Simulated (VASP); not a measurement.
# ZnSe: energy against strain

ZnSe (zinc blende, F-43m, 23.569 Å³/atom at zero strain, a cell slightly smaller than the one of lowest energy, so the energy first falls on stretching; cube axes along x, y and z) under a strain ε along a cube axis (axis z), the other axes held. PBE in VASP (plane waves, PAW), 480 eV, 10×10×10 Γ-centred mesh, Gaussian smearing 0.05 eV; ions are relaxed within the symmetry of each cell.

Here s stands for strain and y for E less E0.

| strain (%) | E less E0 (meV/atom) |
|---|---|
| -1.50 | 1.71 |
| -1.00 | 0.84 |
| -0.50 | 0.27 |
| 0.00 | 0.00 |
| 0.50 | 0.03 |
| 1.00 | 0.35 |
| 1.50 | 0.96 |
| 3.00 | ? |

Taking a parabola for y over the 7 complete rows: Least squares gives y = 0.001 - 0.2479·s + 0.5929·s². Residuals (row less fit): 0.003, -0.002, -0.003, -0.001, 0.005, 0.004, -0.003; standard error 0.004 (degrees of freedom: 4). Twice the quadratic coefficient over the volume, 2 × 0.5929 meV × 10⁴ × 0.1602 / 23.569 Å³, is the elastic constant C11 = 81 ± 0.3 GPa.

What does the fit predict for y at s = 3.00, and how far is the calculated value from it?

y = 0.001 - 0.2479 × 3.0 + 0.5929 × 3.0² = 4.593 meV/atom. The calculation gives 4.47 meV/atom, 0.123 meV/atom below the prediction (2.8 % of the calculated value). The row lies outside the fitted rows, so this is an extrapolation. The fitted rows miss the parabola by no more than the rounding of the table, so they hardly show the term that matters further out.

One order more, fitted to all 13 runs of the series, follows each within 0.01, so the miss is the next term of a smooth law. Rows are the converged runs of the series near zero and its far end; series whose fitted rows scatter by over a few per cent of the range, as at a crossing or softening among them, aren't shown in this form. Most that stay on the fit to the last digits aren't either.
